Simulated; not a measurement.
The program is run on HfNi₃ (R-3m, 12 atoms in the cell), and the run fails. The aim is a self-consistent single point with DFT, PBEsol, plane waves, default PAW files made with PBE.

Cell that was meant: a = 7.0390 Å, b = 7.0390 Å, c = 7.0390 Å, α = 43.52°, β = 43.52°, γ = 43.52°.

Part of the input:

```yaml
crystal:
  lattice:
    - [1.380938, 0.797285, 3.366290]
    - [-1.380938, 0.797285, 3.366290]
    - [0.000000, -1.594570, 3.366290]
  atoms:
    - { symbol: Hf, position: [0.781200, 0.781200, 0.781200] }
    - { symbol: Hf, position: [0.218800, 0.218800, 0.218800] }
```

Output (repeated stretches shortened):

```
SCF iter   1: F=—  HF=-99536.532502 eV  |F-HF|=—  |Δ(HF+E_count)|=         —  Δρ=6.94e0  dr2=6.87e3  ethr=1.77e-3  ⟨swp⟩=1.0  Hψ=13923  notcnv=0
all-band conjugate gradients solve this SCF's bands
preconditioner: auto → LDOS
SCF iter   2: F=—  HF=-97630.236278 eV  |F-HF|=—  |Δ(HF+E_count)|=    1.91e3  S|Δr|=    0.00e0  Δρ=2.19e0  dr2=5.53e2  ethr=1.77e-3  ⟨swp⟩=36.0  Hψ=79303  notcnv=3  defer=546
   [... lines left out ...]
SCF iter  14: F=—  HF=-97375.343196 eV  |F-HF|=—  |Δ(HF+E_count)|=   3.55e-5  S|Δr|=    0.00e0  Δρ=1.36e-4  dr2=2.66e-6  ethr=5.31e-9  ⟨swp⟩=5.6  Hψ=16392  notcnv=0  defer=554
SCF iter  15: F=—  HF=-97375.343190 eV  |F-HF|=—  |Δ(HF+E_count)|=   6.02e-6  S|Δr|=    0.00e0  Δρ=5.15e-5  dr2=2.40e-7  ethr=1.11e-9  ⟨swp⟩=6.5  Hψ=20473  notcnv=0  defer=553
SCF iter  16: F=-97375.343189 eV  HF=-97375.343189 eV  |F-HF|=5.68e-8  |Δ(HF+E_count)|=   6.11e-7  S|Δr|=    0.00e0  Δρ=2.13e-5  dr2=7.47e-8  ethr=4.17e-11  ⟨swp⟩=63.8  Hψ=104932  notcnv=0
Error: refused after 16 iterations: one_centre_occupation = 2.27e0 (threshold 2.00e0); read on the Ni atom at site 4 (counted from 0), in its partial waves of l = 1. The loop had accepted its state. The figure is how many electrons the atom's PAW partial-wave expansion lays in one spin orbital inside its sphere. Of a state that the partial waves describe, at an atom whose sphere does not reach far into another's, it is at most what a level can hold: about one, and more with the corrected tetrahedra; the threshold leaves room over one. Most likely the run has filled a ghost state, a level that the dataset's projectors bind and the atom lacks (a dataset that is sound under one [...]
```

### Question
What caused this, and what should be changed?

### Answer
The fault is this: lattice multiplied by the bohr radius once too often. Bohr and ångström differ by a factor of 1.89; the cell that the program reads is then far too large or far too small. To fix it, give the lengths in the unit that the key or card expects. The run ended without a result after 16 iterations.

The sound input it was made from differs as follows (other fixes are possible):
```diff
-    - [1.380938, 0.797285, 3.366290]
-    - [-1.380938, 0.797285, 3.366290]
-    - [0.000000, -1.594570, 3.366290]
+    - [2.609595, 1.506650, 6.361367]
+    - [-2.609595, 1.506650, 6.361367]
+    - [0.000000, -3.013301, 6.361367]
```

With that input, the run converged in 9 iterations: free energy E − TS (on the zero of these files) -99045.3448 eV; Fermi level (on the code's own zero) 20.88 eV; pressure -1.16 GPa; largest force (vector length) 0.037 eV/Å (DFT, PBEsol, plane waves, default PAW files made with PBE).

On the sound input: the starting cell comes from a database of computed structures (which also holds hypothetical and non-ambient phases and stackings), without a prior relaxation at this level. Spin-orbit coupling is off. Spin polarisation is off. The program's pressure includes its estimate of the finite-basis (Pulay) stress.
